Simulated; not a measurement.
**Hypothetical diamond Ti: thickness series**

Take Ti in the diamond structure (space group Fd-3m, No. 227; a = 5.5190 Å; a hypothetical phase, not in the database extracts checked) as the base. Axes: x, y, z lie along the cube axes.

Free-standing slabs (2 atom(s) a layer) normal to [110] with 15 Å of vacuum; in-plane cell held at bulk. The atoms were relaxed from their bulk positions and moved far from the diamond stacking. Each slab kept the space group of its unrelaxed cut and may sit in a different local minimum or on a saddle point held by symmetry, so the values need not follow a smooth trend with thickness.

Computed with plane-wave PAW DFT at the PBEsol level (unnamed code 420 eV), without spin-orbit coupling.

Notes on the quantities. layer's space group: with vacuum.

```csv
case,shortest interatomic distance,thickness between the outermost nuclei,layer's space group
base,2.390 Å,–,–
1 layer,2.176 Å,–,Pmma (No. 51)
3 layers,2.101 Å,3.09 Å,Pmma (No. 51)
4 layers,2.287 Å,3.15 Å,Pmna (No. 53)
5 layers,2.043 Å,5.58 Å,Pmma (No. 51)
6 layers,2.170 Å,6.98 Å,Pmna (No. 53)
```

Whether these cells are dynamically stable was not tested. All final runs are without spin polarisation. Ti has a high density of states at the Fermi level and may be magnetic at this level.
